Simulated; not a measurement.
Start from TiTe₂ in the CdI2 type structure (space group P-3m1, No. 164; a = 3.6178 Å, c = 6.2248 Å; layered, stacked along the Cartesian z axis). Axes: x lies along a and z along c of the hexagonal cell.

Computed with PBEsol-D3(BJ) (PAW; 420 eV plane waves; spin-orbit coupling left out).

For the base:

The pressure is 0.0 GPa and the shortest interatomic distance is 2.712 Å.

The change: biaxial strain +0.82 %, plane normal [001], relaxed out of plane (Cartesian); in-plane vectors clamped, the third vector and the atoms free.

**Question.** What does the calculation give for the pressure and shortest interatomic distance after the change?

**Answer.** The pressure (mean of the normal stresses, compression positive) goes from zero to -0.6 GPa; the shortest interatomic distance goes up by 0.005 Å (2.712 Å → 2.717 Å).

Stability against distortions was not tested. The final runs are not spin-polarised.
